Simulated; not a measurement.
Starting geometry of a relaxation of a model of amorphous Si24O47H2, as a machine-learned potential (CHGNet) left it. It is a model cell: composition and starting density were chosen by hand, and all elements were melted together. Formal charges leave 4 electrons over.

```yaml
crystal:
  lattice:
    - [10.27644, 0.00000, 0.00000]
    - [0.00000, 10.27644, 0.00000]
    - [0.00000, 0.00000, 10.27644]
  atoms:
    - { symbol: Si, position: [0.21584, 0.67949, 0.24435] }
    - { symbol: Si, position: [0.29375, 0.75465, 0.97242] }
    - { symbol: Si, position: [0.40742, 0.26444, 0.21009] }
    - { symbol: Si, position: [0.21118, 0.67997, 0.59411] }
    - { symbol: Si, position: [0.41671, 0.03818, 0.58945] }
    - { symbol: Si, position: [0.90100, 0.65110, 0.23276] }
    - { symbol: Si, position: [0.87517, 0.99977, 0.48702] }
    - { symbol: Si, position: [0.06699, 0.73168, 0.83710] }
    - { symbol: Si, position: [0.63828, 0.47400, 0.50745] }
    - { symbol: Si, position: [0.98920, 0.24419, 0.84255] }
    - { symbol: Si, position: [0.38996, 0.44851, 0.34814] }
    - { symbol: Si, position: [0.73328, 0.55533, 0.01411] }
    - { symbol: Si, position: [0.12060, 0.14351, 0.58073] }
    - { symbol: Si, position: [0.66613, 0.20082, 0.60123] }
    - { symbol: Si, position: [0.92998, 0.69483, 0.50472] }
    - { symbol: Si, position: [0.63276, 0.76027, 0.19901] }
    - { symbol: Si, position: [0.73779, 0.64799, 0.72045] }
    - { symbol: Si, position: [0.25364, 0.25789, 0.94613] }
    - { symbol: Si, position: [0.42155, 0.01325, 0.88241] }
    - { symbol: Si, position: [0.59441, 0.05527, 0.10920] }
    - { symbol: Si, position: [0.76853, 0.30766, 0.85984] }
    - { symbol: Si, position: [0.40623, 0.80430, 0.40659] }
    - { symbol: Si, position: [0.24683, 0.52875, 0.81453] }
    - { symbol: Si, position: [0.87742, 0.12086, 0.20229] }
    - { symbol: O, position: [0.76232, 0.63071, 0.87677] }
    - { symbol: O, position: [0.70127, 0.40286, 0.97002] }
    - { symbol: O, position: [0.53301, 0.74093, 0.32629] }
    - { symbol: O, position: [0.08908, 0.68217, 0.49152] }
    - { symbol: O, position: [0.32990, 0.29527, 0.35055] }
    - { symbol: O, position: [0.44819, 0.94477, 0.46479] }
    - { symbol: O, position: [0.10078, 0.57390, 0.86603] }
    - { symbol: O, position: [0.23955, 0.53478, 0.65530] }
    - { symbol: O, position: [0.66659, 0.25576, 0.75102] }
    - { symbol: O, position: [0.11721, 0.27305, 0.49184] }
    - { symbol: O, position: [0.84498, 0.04488, 0.33891] }
    - { symbol: O, position: [0.47889, 0.41035, 0.21685] }
    - { symbol: O, position: [0.35115, 0.72428, 0.53385] }
    - { symbol: O, position: [0.85619, 0.17708, 0.90691] }
    - { symbol: O, position: [0.38451, 0.88321, 0.96486] }
    - { symbol: O, position: [0.86049, 0.55208, 0.11354] }
    - { symbol: O, position: [0.48078, 0.47745, 0.47371] }
    - { symbol: O, position: [0.87971, 0.59988, 0.38422] }
    - { symbol: O, position: [0.29440, 0.67318, 0.10720] }
    - { symbol: O, position: [0.86939, 0.84098, 0.49081] }
    - { symbol: O, position: [0.54803, 0.07428, 0.95775] }
    - { symbol: O, position: [0.79138, 0.76951, 0.22595] }
    - { symbol: O, position: [0.67420, 0.78928, 0.68868] }
    - { symbol: O, position: [0.45082, 0.96947, 0.73155] }
    - { symbol: O, position: [0.27027, 0.55061, 0.32471] }
    - { symbol: O, position: [0.26627, 0.08179, 0.59072] }
    - { symbol: O, position: [0.15578, 0.77751, 0.70848] }
    - { symbol: O, position: [0.64912, 0.52956, 0.65824] }
    - { symbol: O, position: [0.90349, 0.37493, 0.79696] }
    - { symbol: O, position: [0.73582, 0.11779, 0.12872] }
    - { symbol: O, position: [0.61903, 0.63931, 0.09243] }
    - { symbol: O, position: [0.59230, 0.90145, 0.14202] }
    - { symbol: O, position: [0.14376, 0.80981, 0.95407] }
    - { symbol: O, position: [0.51648, 0.15900, 0.57234] }
    - { symbol: O, position: [0.34503, 0.64573, 0.86605] }
    - { symbol: O, position: [0.06367, 0.17300, 0.72554] }
    - { symbol: O, position: [0.02438, 0.03137, 0.52440] }
    - { symbol: O, position: [0.27622, 0.81137, 0.31288] }
    - { symbol: O, position: [0.29661, 0.38738, 0.86392] }
    - { symbol: O, position: [0.05738, 0.68596, 0.21999] }
    - { symbol: O, position: [0.88023, 0.64178, 0.64613] }
    - { symbol: O, position: [0.30829, 0.12487, 0.87910] }
    - { symbol: O, position: [0.49616, 0.13491, 0.20781] }
    - { symbol: O, position: [0.30407, 0.26211, 0.09386] }
    - { symbol: O, position: [0.69562, 0.32329, 0.50277] }
    - { symbol: O, position: [0.09583, 0.26070, 0.95773] }
    - { symbol: O, position: [0.76909, 0.08000, 0.57824] }
    - { symbol: H, position: [0.58835, 0.81219, 0.72193] }
    - { symbol: H, position: [0.19175, 0.28104, 0.43024] }
```

Calculation: PBE, scalar-relativistic without spin-orbit coupling (plane waves to 420 eV, PAW). Sampling: the zone centre alone; Fermi-Dirac width 0.02 eV; no spin polarisation. The cell is held.

Bonds are counted up to Si-Si 2.60 Å, Si-O 1.92 Å, Si-H 1.70 Å, O-O 1.58 Å, O-H 1.16 Å, H-H 0.90 Å. Two cations that share two anions don't count as bonded, nor two that share one unless they lie closer than Si-Si 2.38 Å.

Q: What does the relaxation do?

A: The energy falls by 3 meV/atom in 11 steps, and the largest force component goes from 0.90 to 0.014 eV/Å. Self-consistency was reached. Stress components of up to 2.0 GPa stay. Mean coordination at one set of cut-offs (metal atoms count anions alone where O, N, F or Cl are present): Si 3.83 to 3.83, O 2.00 to 2.00, H 1.00 to 1.00. A later run seeded with moments kept them and lay lower, so this end isn't the lowest state found.

Q: Which 12 atoms move most, and how (Å, apart from the cell's own change and a common shift)?

A: 
| atom | dx | dy | dz |
|---|---|---|---|
| Si9 | -0.09 | -0.01 | 0.25 |
| O52 | -0.16 | 0.11 | 0.17 |
| O69 | 0.05 | 0.09 | 0.16 |
| O47 | 0.06 | 0.08 | 0.15 |
| O65 | -0.12 | -0.10 | -0.05 |
| H73 | -0.12 | 0.09 | -0.03 |
| H72 | 0.05 | 0.12 | 0.07 |
| O50 | 0.04 | 0.12 | -0.07 |
| O71 | 0.11 | 0.05 | 0.07 |
| O63 | 0.05 | -0.03 | -0.11 |
| O35 | -0.12 | -0.03 | 0.03 |
| O61 | 0.05 | 0.02 | -0.11 |
